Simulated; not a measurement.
**AlCr2C: pressure series**

The reference is AlCr$_{2}$C (space group P6_3/mmc, No. 194; non-magnetic).

```yaml
crystal:
  lattice:
    - [2.84033, 0.00000, 0.00000]
    - [-1.42017, 2.45980, 0.00000]
    - [0.00000, 0.00000, 12.70477]
  atoms:
    - { symbol: Al, position: [0.33333, 0.66667, 0.75000] }
    - { symbol: Al, position: [0.66667, 0.33333, 0.25000] }
    - { symbol: Cr, position: [0.33333, 0.66667, 0.08428] }
    - { symbol: Cr, position: [0.66667, 0.33333, 0.58428] }
    - { symbol: Cr, position: [0.66667, 0.33333, 0.91572] }
    - { symbol: Cr, position: [0.33333, 0.66667, 0.41572] }
    - { symbol: C, position: [0.00000, 0.00000, 0.00000] }
    - { symbol: C, position: [0.00000, 0.00000, 0.50000] }
```

Cell and atoms are relaxed at each pressure.

Calculations: PBE, PAW, 420 eV (without spin-orbit coupling).

```csv
P (GPa),V (Å³/atom)
-1.99,11.216
-0.99,11.155
1.80,10.992
4.20,10.862
9.00,10.625
18.00,10.243
30.00,9.823
45.00,9.395
60.00,9.042
```

**Question.** Fit a third-order Birch–Murnaghan equation of state.

**Answer.** Least squares on P(V) = (3B₀/2)[(V₀/V)^(7/3) − (V₀/V)^(5/3)]·[1 + (3/4)(B₀′ − 4)((V₀/V)^(2/3) − 1)] gives V₀ = 11.10 Å³/atom, B₀ = 190 GPa and B₀′ = 4.2.

Load acts through the strain it causes; cell and atoms are relaxed under it. Stability against distortions was not tested. No other phases were tried under pressure. Seeded moments were not kept for the base. The final runs are not spin-polarised.
